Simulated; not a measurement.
Electronic density of states of amorphous germanium selenide (Ge₄₈Se₉₆), density 4.31 g/cm³, on a 2×2×2 Γ-centred mesh with a Gaussian width of 0.1 eV; energies count from the Fermi level, whose place inside the gap is arbitrary. Cell and mesh are small, so fine structure isn't converged. The numbers are results of PBE, scalar-relativistic without spin-orbit coupling, PAW (unnamed code default set, large-core Se) (plane waves to 420 eV), not measurements. Sampling: a 2×2×2 Γ-centred mesh; Fermi-Dirac width 0.05 eV; no spin polarisation. At PBE the levels at the filled edge of the gap are localised (band-tail or defect states), and the nearest spread-out levels lie 0.8 eV apart at the zone centre.

A CHGNet melt-quench gave the starting glass, which DFT then relaxed. The hot cell started wider than the set density and was brought back towards it in steps. It is the lowest in DFT energy of 8 quenches. It is a model cell: composition and starting density were chosen by hand, and all elements were melted together. No dispersion term was used. Its density started from a set value of 4.31 and ended at 4.31 g/cm³. The simulated quench (nominally 36 K/ps over its main leg) is rapid and tends to freeze in more defects than a deposited or slowly cooled glass has. A cell of this size samples the disorder only roughly. The volume was held where the preparation left it and the shape relaxed, at a PBE pressure of 1.1 GPa. Stress components on the final sampling reach 1.1 GPa.

```csv
E - EF (eV),states/(eV atom)
-12.00,0.27
-11.90,0.13
-11.80,0.13
-11.70,0.18
-11.60,0.08
-11.50,0.01
-11.40,0.00
-11.30,0.00
-11.20,0.00
-11.10,0.00
-11.00,0.00
-10.90,0.00
-10.80,0.00
-10.70,0.00
-10.60,0.00
-10.50,0.00
-10.40,0.00
-10.30,0.00
-10.20,0.00
-10.10,0.00
-10.00,0.00
-9.90,0.00
-9.80,0.00
-9.70,0.00
-9.60,0.00
-9.50,0.00
-9.40,0.01
-9.30,0.08
-9.20,0.18
-9.10,0.25
-9.00,0.25
-8.90,0.25
-8.80,0.26
-8.70,0.27
-8.60,0.32
-8.50,0.38
-8.40,0.33
-8.30,0.28
-8.20,0.34
-8.10,0.36
-8.00,0.32
-7.90,0.31
-7.80,0.34
-7.70,0.35
-7.60,0.35
-7.50,0.35
-7.40,0.28
-7.30,0.23
-7.20,0.20
-7.10,0.13
-7.00,0.07
-6.90,0.04
-6.80,0.07
-6.70,0.04
-6.60,0.00
-6.50,0.00
-6.40,0.00
-6.30,0.00
-6.20,0.00
-6.10,0.00
-6.00,0.00
-5.90,0.00
-5.80,0.01
-5.70,0.05
-5.60,0.09
-5.50,0.16
-5.40,0.32
-5.30,0.41
-5.20,0.50
-5.10,0.53
-5.00,0.53
-4.90,0.54
-4.80,0.60
-4.70,0.64
-4.60,0.66
-4.50,0.65
-4.40,0.63
-4.30,0.63
-4.20,0.64
-4.10,0.63
-4.00,0.65
-3.90,0.70
-3.80,0.71
-3.70,0.69
-3.60,0.71
-3.50,0.74
-3.40,0.74
-3.30,0.71
-3.20,0.72
-3.10,0.70
-3.00,0.67
-2.90,0.65
-2.80,0.62
-2.70,0.60
-2.60,0.62
-2.50,0.64
-2.40,0.64
-2.30,0.65
-2.20,0.70
-2.10,0.74
-2.00,0.75
-1.90,0.76
-1.80,0.81
-1.70,0.86
-1.60,0.89
-1.50,0.88
-1.40,0.84
-1.30,0.83
-1.20,0.78
-1.10,0.74
-1.00,0.69
-0.90,0.63
-0.80,0.53
-0.70,0.42
-0.60,0.42
-0.50,0.33
-0.40,0.18
-0.30,0.09
-0.20,0.06
-0.10,0.01
0.00,0.00
0.10,0.01
0.20,0.08
0.30,0.16
0.40,0.12
0.50,0.13
0.60,0.23
0.70,0.36
0.80,0.45
0.90,0.46
1.00,0.51
1.10,0.55
1.20,0.54
1.30,0.55
1.40,0.58
1.50,0.54
1.60,0.45
1.70,0.34
1.80,0.27
1.90,0.27
2.00,0.29
2.10,0.37
2.20,0.42
2.30,0.45
2.40,0.45
2.50,0.50
2.60,0.55
2.70,0.57
2.80,0.60
2.90,0.63
```

The level gap on this mesh is 0.51 eV; the broadening fills part of it in the curve.
